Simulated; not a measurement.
# ZnInGaO4 (space group R3m, No. 160)

ZnInGaO₄ is taken in the trigonal space group R3m, hexagonal axes (No. 160), Pearson symbol hR7. This is an ordered model with Ga and Zn in separate layers; in the real crystal they share the same sites at random, which gives R-3m on average. Conventional cell: a = b = 3.356 Å, c = 26.114 Å, α = β = 90.00°, γ = 120.00°. In on 3a is coordinated by 6 O at 2.215–2.220 Å (octahedral). Ga on 3a is coordinated by 5 O at 1.938–1.997 Å (trigonal bipyramidal). Zn on 3a sees 4 O at 1.997–2.021 Å (tetrahedral). O1 on 3a has 1 Ga at 1.997 Å and 3 Zn at 2.021 Å (tetrahedral). O2 on 3a is surrounded by 3 Ga at 1.938 Å (trigonal planar). O3 on 3a has 1 Ga at 1.980 Å and 3 In at 2.220 Å (tetrahedral). O4 on 3a is surrounded by 1 Zn at 1.997 Å and 3 In at 2.215 Å (tetrahedral). (Neighbours: up to the widest gap in distance over summed covalent radii, below 1.35, at either atom; cation-cation and far metal-metal contacts left out.)
(The calculation used a cell of 7 atoms; values per cell refer to that cell.)

Level of theory: PBE/PAW, spin-orbit coupling left out, earlier PAW set. k-mesh 11×11×11 (Γ-centred); smearing 0.05 eV (Fermi–Dirac).

The volume per atom comes out as 12.13 Å³ and the density is 6.14 g/cm³. The band gap comes out as 1.11 eV, direct at Γ. The electron mass comes out as 0.17 mₑ along c, 0.19 mₑ across and the lowest conduction-band minima above the VBM is Γ 1.11 eV. The total energy comes out as -2138.740 eV/atom (σ→0; compares only within this code and set-up).

Effective masses come from finite differences of ±0.01 Å⁻¹. Whether these cells are dynamically stable was not tested.
